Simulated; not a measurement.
Data:

```yaml
crystal:
  lattice:
    - [4.70337, 0.00000, 0.00000]
    - [2.35169, 4.07324, 0.00000]
    - [2.35169, -1.35775, 3.74462]
  atoms:
    - { symbol: Te, position: [0.00000, 0.50000, 0.50000] }
    - { symbol: Pb, position: [0.00000, 0.00000, 0.00000] }
```

No spin polarisation.

Computed with PBE, no spin-orbit coupling. Γ-centred 9×9×9 mesh, Fermi–Dirac width 0.05 eV.

**Question.** Predict the gap character and band gap.

**Answer.** The gap character is indirect, L → T and the band gap comes out as 0.70 eV.

With Pb and Te present, leaving out spin-orbit coupling can change the band edges. The cells carry an imposed strain or load. No phonon test of stability was made. The cell was made from PbTe in the rock salt structure (space group Fm-3m, No. 225) by this change: biaxial strain +1.25 %, plane normal [111], relaxed out of plane.
